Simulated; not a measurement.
Input and output of a self-consistent single point for YCo2 (Fd-3m, 6 atoms in the cell) (unnamed code)

Level of theory: LDA (PW92), PAW files made with PBE (plane waves; the unnamed code).

Input:

Unnamed-code input:
```yaml
crystal:
  lattice:
    - [0.000000, 3.532786, 3.532786]
    - [3.532786, 0.000000, 3.532786]
    - [3.532786, 3.532786, 0.000000]
  atoms:
    - { symbol: Y, position_ang: [3.532786, 3.532786, 3.532786], spin: 1.0 }
    - { symbol: Y, position_ang: [5.299179, 5.299179, 5.299179], spin: 1.0 }
    - { symbol: Co, position_ang: [2.649590, 2.649590, 0.883197], spin: 3.0 }
    - { symbol: Co, position_ang: [2.649590, 0.883197, 2.649590], spin: 3.0 }
    - { symbol: Co, position_ang: [0.883197, 0.883197, 0.883197], spin: 3.0 }
    - { symbol: Co, position_ang: [0.883197, 2.649590, 2.649590], spin: 3.0 }
kpoints:
  mp_grid: { grid: [6, 6, 6] }
hamiltonian:
  xc: lda
  pseudopotentials: { paw: { folder: ./paw }, kind: paw }
magnetization:
  spin_polarized: true
scf:
  occupations: { method: gaussian, width: 0.1 }
output:
  forces: true
  eigenvalues: true
  stress: true
```

Output (repeated stretches shortened):

```
WARN the atoms were moved onto the symmetric positions of the space group found under crystal.symmetry.tolerance 1.0e-5 (fractional …
WARN basis.ecutwfc = 420 eV, the default
Pseudopotentials: kind: paw
Pseudopotential: Y, paw, valence charge 11
Pseudopotential: Co, paw, valence charge 17
Crystal: 6 atoms, lattice volume = 88.182 Å³
Basis set: ecut = 420 eV, 1759 PW (Γ)
Bands: 63, of which v1, the nominal top of the filled ones, is band 45 counted from 1 (44 counted from 0)
Symmetry: 48 space group operations
Space group: Fd-3m (ITA 227), of the structure as read, at distance tolerance 4.5e-5 Å
Magnetic group: BNS 227.128 (UNI 1630), of the structure as read, at distance tolerance 4.5e-5 Å
k-points: 16 of 216
PAW frozen core: Y, regenerated for the run's functional, and the local potential with it
PAW frozen core: Co, regenerated for the run's functional, and the local potential with it
Initial density: superposition of atomic densities (chi_scale 0.1, normalization cell, long waves kept (reshape's long-wave potential 0.00 eV rms))
Starting moments: Σ|m| = 14 μB on 6 of 6 sites
Initial wavefunctions: pseudopotential atomic-orbital guess
Eigensolver: davidson
Functional: x = slater, c = lda
SCF iter   1: F=—  HF=-27748.550905 eV  |F-HF|=—  |Δ(HF+E_count)|=         —  Δρ=2.32e-1 (↑2.32e-1 ↓6.29e-2)  dr2=2.39e1  dr2_m=1.60e1  M=5.440 μB ∫|m|=5.915 μB  β_m=0.30  ethr=3.10e-3  ⟨swp⟩=5.3  Hψ=6335  notcnv=0  defer=22
Mixer restart at iter 1: flushing history
all-band conjugate gradients solve this SCF's bands
preconditioner: auto → Kerker (q_TF=auto, 2.738 Å⁻¹)
spin=Collinear: Kerker preconditioning applied to the charge; magnetization (m = ρ↑ − ρ↓) channel mixes plain (no charge-response kernel on spin).
SCF iter   2: F=—  HF=-27740.283740 eV  |F-HF|=—  |Δ(HF+E_count)|=    8.27e0  Δρ=1.08e-1 (↑1.05e-1 ↓1.08e-1)  dr2=2.33e-1  dr2_m=9.03e0  M=4.752 μB ∫|m|=5.636 μB  β_m=0.42  ethr=3.10e-3  ⟨swp⟩=2.9  Hψ=4179  notcnv=0  defer=283
   [... lines left out ...]
SCF iter  11: F=—  HF=-27743.568602 eV  |F-HF|=—  |Δ(HF+E_count)|=   8.82e-6  Δρ=5.91e-5 (↑5.91e-5 ↓4.07e-5)  dr2=5.81e-7  dr2_m=1.75e-6  M=0.595 μB ∫|m|=0.866 μB  β_m=0.94  ethr=3.41e-9  ⟨swp⟩=2.2  Hψ=3494  notcnv=0  defer=300
SCF iter  12: F=—  HF=-27743.568603 eV  |F-HF|=—  |Δ(HF+E_count)|=   1.14e-6  Δρ=5.69e-5 (↑1.27e-5 ↓5.69e-5)  dr2=1.88e-6  dr2_m=8.58e-7  M=0.592 μB ∫|m|=0.861 μB  β_m=0.86  ethr=6.45e-10  ⟨swp⟩=2.0  Hψ=3103  notcnv=0  defer=300
SCF iter  13: F=—  HF=-27743.568603 eV  |F-HF|=—  |Δ(HF+E_count)|=   6.62e-8  Δρ=3.99e-6 (↑3.99e-6 ↓3.34e-6)  dr2=2.37e-8  dr2_m=5.44e-10  M=0.590 μB ∫|m|=0.858 μB  β_m=0.93  ethr=6.45e-10  ⟨swp⟩=2.0  Hψ=2957  notcnv=0  defer=300
SCF iter  14: F=-27743.568603 eV  HF=-27743.568603 eV  |F-HF|=1.41e-8  |Δ(HF+E_count)|=  6.18e-11  Δρ=2.66e-6 (↑1.66e-6 ↓2.66e-6)  dr2=1.59e-8  dr2_m=2.62e-10  M=0.590 μB ∫|m|=0.858 μB  ethr=2.63e-11  ⟨swp⟩=7.7  Hψ=8071  notcnv=0
SCF 1 converged in 14 iterations: F = -27743.568603 eV  dr2 = 1.59e-8
WARN: the starting moments were not kept: the SCF closed with an absolute magnetisation of 8.5e-1 μB, where they sum to 14 μB in size (6 sites) …
SCF converged after 14 iterations
Magnetization: 0.5898 μB (45.2949 up, 44.7051 down)
Absolute magnetization: 0.8585 μB (∫|ρ↑−ρ↓|, with the PAW one-centre terms)
Spin contamination: 0.0111 ħ² per cell (⟨S²⟩ above its minimum at these occupations)
Per-site moments (μB) at R_I (Å): [(-0.028301003698519112, 1.2083079552452383), (-0.02830100369851937, 1.2083079552452383), (0.180399249965104, 1.0304484865458705), (0.18039924996510387, 1.0304484865458705), (0.18039924996510404, [...]
Free energy (F): -27743.568603 eV
Harris-Foulkes:  -27743.568603 eV  (|F-HF|=1.41e-8)
Internal energy: -27743.527562 eV  (E = F + TS)
E sigma→0 (E₀):  -27743.548083 eV
Entropy (-TS):   -0.041040 eV (-6.840 meV/atom)
Fermi energy:    15.901571 eV
--- Per-component energies (eV) ---
  E_band       = -1200.185622
  E_kinetic    = 1818.220129
  E_local      = -14082.430679  (includes V_loc(G=0)·N_el)
  E_nonlocal   = 1814.617468
  E_hartree    = 6223.450501
  E_xc         = -727.079193
  E_vxc        = -892.186790  (∫ρ·V_xc dr)
  E_paw        = -11462.532889  (= ΣΔE_a)
  E_vpaw       = -2305.324932  (= ΣTr[D̂ρ^β])
  E_aug_tail   = -0.000061  (compensation charges beyond the density's cutoff)
  E_ewald      = -11330.105014
  E_core_change = 2.332175  (= ΣΔE_core)
  E_smearing   = -0.041040  (= −TS)
  E_closure    = -0.000000  (closes the sum)
  Σ components = -27743.568603   (vs F -27743.568603, Δ=0.00e0)
   [... lines left out ...]
  max |Σ_I F_I| component: 1.62e-17 eV/Å
--- Stress (GPa, compression-positive) ---
       -8.800298      -0.000000       0.000000
       -0.000000      -8.800298       0.000000
       -0.000000      -0.000000      -8.800298
  P = ⅓ Tr σ = -8.8003 GPa (-88.003 kbar)
  The stress holds the Pulay correction. Without it, at fixed plane waves, as pw.x and ABINIT print it: P = -8.8484 GPa
--- Band table (eV; the first three rows and the last of 32) ---
  k-point 0 ↑: bands = ["-77.9243", "-77.8877", "-77.8877", "-77.8877", "-41.9194", "-41.7152", "-41.7152", "-41.7152", "-41.5613", "-41.5613", "-41.5205", "-41.5205", "-41.5205", "-41.4676", "-41.4676", "-41.4676", "-25.7610", "-25.4724", [...]
  k-point 1 ↑: bands = ["-77.9225", "-77.8896", "-77.8877", "-77.8877", "-41.9079", "-41.7200", "-41.7122", "-41.7122", "-41.5587", "-41.5587", "-41.5276", "-41.5208", "-41.5208", "-41.4730", "-41.4730", "-41.4676", "-25.7466", "-25.4869", [...]
  k-point 2 ↑: bands = ["-77.9182", "-77.8940", "-77.8878", "-77.8878", "-41.8813", "-41.7331", "-41.7062", "-41.7062", "-41.5517", "-41.5517", "-41.5418", "-41.5218", "-41.5218", "-41.4852", "-41.4852", "-41.4676", "-25.7117", "-25.5221", [...]
  k-point 15 ↓: bands = ["-77.6975", "-77.6975", "-77.6791", "-77.6791", "-41.5938", "-41.5938", "-41.4777", "-41.4777", "-41.3577", "-41.3577", "-41.3357", "-41.3357", "-41.3121", "-41.3121", "-41.2903", "-41.2903", "-25.6341", "-25.6341", [...]
```

The run converged in 14 iterations.

The starting cell comes from a database of computed structures (which also holds hypothetical and non-ambient phases and stackings), without a prior relaxation at this level. Its lattice was rescaled by a random factor within 2.5 % of one. The moments shrank to a small part of their start, a low-spin state that need not be the lowest. The program warned that a starting moment was not kept. With a pressure of about -9 GPa the cell is away from its equilibrium volume at this level. The unnamed code's pressure includes its estimate of the finite-basis (Pulay) stress.

Cost on one core of a shared machine: roughly 30 s.
